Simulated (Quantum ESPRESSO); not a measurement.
We consider rutile NiF₂, described by PBE (norm-conserving pseudopotentials; Quantum ESPRESSO).

Settings: plane-wave cutoff 1333 eV, 6×6×10 k mesh (along the axes of the cell as run), Fermi–Dirac smearing 0.05 eV, ferromagnetic start, spin-polarised with parallel moments.

Cell (relaxed at this level):

```
NiF2
1.0
    4.70570     0.00000     0.00000
    0.00000     4.70570     0.00000
    0.00000     0.00000     3.11909
Ni F
2 4
Direct
  0.00000   0.00000   0.00000
  0.50000   0.50000   0.50000
  0.30452   0.30452   0.00000
  0.69548   0.69548   0.00000
  0.19548   0.80452   0.50000
  0.80452   0.19548   0.50000
```

Task: Predict the band gap.

Result: 
- band gap: 0.76 eV (on the SCF k mesh)

Note: eigenvalues not converged; the magnetic order was assumed, not searched for or taken from measurement.

Computed values are for the static lattice.

It cost about 40 core-minutes (a rough figure) of CPU time.
